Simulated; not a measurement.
Checking a run of the unnamed code on GeSe (Pnma, 8 atoms in the cell). The aim is a self-consistent single point with DFT, PBE, plane waves, default PAW files.

This input was run:

Unnamed-code input:
```yaml
# GeSe
crystal:
  lattice:
    - [11.054401, 0.000000, 0.000000]
    - [0.000000, 3.843173, 0.000000]
    - [0.000000, 0.000000, 4.540012]
  atoms:
    - { symbol: Ge, position: [0.122100, 0.250000, 0.127700] }
    - { symbol: Ge, position: [0.377900, 0.750000, 0.627700] }
    - { symbol: Ge, position: [0.877900, 0.750000, 0.872300] }
    - { symbol: Ge, position: [0.622100, 0.250000, 0.372300] }
    - { symbol: Se, position: [0.849500, 0.250000, 0.502300] }
    - { symbol: Se, position: [0.650500, 0.750000, 0.002300] }
    - { symbol: Se, position: [0.150500, 0.750000, 0.497700] }
    - { symbol: Se, position: [0.349500, 0.250000, 0.997700] }
basis:
  ecutwfc: 40
kpoints:
  mp_grid: { grid: [2, 5, 4] }
hamiltonian:
  xc: pbe
  pseudopotentials: { kind: paw }
scf:
  occupations: { method: cold, width: 0.1 eV }
output:
  forces: true
  eigenvalues: true
  stress: true
```

Output, abridged:

```
WARN basis.ecutwfc = 40 eV is below the records' recommended cutoff, and the density's cutoff is lower with it unless basis.ecutrho_ratio is high enough to …
WARN dft: RAYON_NUM_THREADS=1 ignored (pool sized by the plan → 1); use --threads N
Pseudopotentials: kind: paw
Pseudopotential: Ge, paw, valence charge 14
Pseudopotential: Se, paw, valence charge 16
Crystal: 8 atoms, lattice volume = 192.878 Å³
Basis set: ecut = 40 eV, 101 PW (Γ), exchange–correlation on 48×16×20 points (8 copies of the dense FFT grid, shifted against one another)
Bands: 72, of which v1, the nominal top of the filled ones, is band 60 counted from 1 (59 counted from 0)
Symmetry: 8 space group operations
Space group: Pnma (ITA 62), of the structure as read, at distance tolerance 5.8e-5 Å
k-points: 18 of 40
Initial density: superposition of atomic densities (neutral atoms: chi_scale 0, normalization atom), corrected by the library's trained network
Initial wavefunctions: pseudopotential atomic-orbital guess
Eigensolver: davidson
Functional: x = pbe(κ = 0.804, μ = 0.2195149727645171), c = pbe(β = 0.06672455060314922)
SCF iter   1: F=—  HF=-34966.151488 eV  |F-HF|=—  |Δ(HF+E_count)|=         —  Δρ=2.28e0  dr2=7.74e3  ethr=1.77e-3  ⟨swp⟩=1.0  Hψ=1976  notcnv=0
all-band conjugate gradients solve this SCF's bands
preconditioner: auto → LDOS
SCF iter   2: F=—  HF=-27419.966644 eV  |F-HF|=—  |Δ(HF+E_count)|=    7.55e3  S|Δr|=    0.00e0  Δρ=2.60e-1  dr2=2.24e2  ethr=1.77e-3  ⟨swp⟩=7.7  Hψ=8498  notcnv=0  defer=87
   [... lines left out ...]
SCF iter   9: F=—  HF=-27278.025316 eV  |F-HF|=—  |Δ(HF+E_count)|=   5.48e-6  S|Δr|=    0.00e0  Δρ=1.74e-4  dr2=1.20e-4  ethr=1.17e-8  ⟨swp⟩=1.0  Hψ=1219  notcnv=0  defer=83
SCF iter  10: F=—  HF=-27278.025285 eV  |F-HF|=—  |Δ(HF+E_count)|=   3.07e-5  S|Δr|=    0.00e0  Δρ=5.13e-5  dr2=1.04e-5  ethr=1.17e-8  ⟨swp⟩=2.8  Hψ=2136  notcnv=0  defer=83
SCF iter  11: F=-27278.025282 eV  HF=-27278.025282 eV  |F-HF|=1.84e-8  |Δ(HF+E_count)|=   2.91e-6  S|Δr|=    0.00e0  Δρ=2.55e-6  dr2=2.79e-8  ethr=8.33e-11  ⟨swp⟩=11.7  Hψ=6248  notcnv=0
SCF 1 converged in 11 iterations: F = -27278.025282 eV  dr2 = 2.79e-8
Stability not checked (fill_not_monotonic)
Free energy (F): -27278.025282 eV
Internal energy: -27278.027052 eV  (E = F + TS)
E sigma→0 (E₀):  -27278.025872 eV
Entropy (-TS):   0.001770 eV (0.221 meV/atom)
Fermi energy:    24.772766 eV
--- Forces (eV/Å), atoms counted from 1 ---
  atom   1  Ge   -17.95240694     0.00000000   -13.51994410
  atom   2  Ge    17.95240694     0.00000000   -13.51994410
  atom   3  Ge    17.95240694     0.00000000    13.51994410
   [... lines left out ...]
--- Stress (GPa, compression-positive) ---
    -4342.652076       0.000000       0.000000
        0.000000   -4280.897220       0.000000
        0.000000       0.000000   -4348.148835
  P = ⅓ Tr σ = -4323.8994 GPa (-43238.994 kbar)
  The stress holds no Pulay correction (an occupied level lies too near the plane-wave cutoff): it is that at fixed plane waves, as pw.x and ABINIT print it
```

Task: Is this run sound? If not, what is wrong?

Result: The run is not sound. The fault is this: a cutoff meant in Ry typed as a bare number, read as eV. A bare number is read in the key's own unit, and eV, Ry (13.6 eV) and Ha (27.2 eV) lie far apart, so the setting ends up far from the one that was meant. To fix it, convert the value to the unit that the key expects. The run converged in 11 iterations without an error; against the sound input the free energy rises by 1470 eV/atom, the pressure goes from 1.22 to -4324 GPa, the largest force goes from 0.180 to 22.47 eV/Å and no clean gap remains on the mesh (levels overlap or are partly filled), against 0.90 eV before.

The sound input it was made from differs as follows (other fixes are possible):
```diff
-  ecutwfc: 40
+  ecutwfc: 420.0 eV
```

With that input, the run converged in 7 iterations: free energy E − TS (on the zero of these files) -39058.0402 eV; top of the valence band (on the code's own zero) 7.90 eV; gap on the k-point mesh 0.90 eV; pressure 1.22 GPa; largest force (vector length) 0.180 eV/Å (DFT, PBE, plane waves, default PAW files).

On the sound input: the starting cell was generated: these elements placed on a structure prototype, without a prior relaxation; it need not be a known phase or ordering of this composition. The unnamed code's pressure includes its estimate of the finite-basis (Pulay) stress.
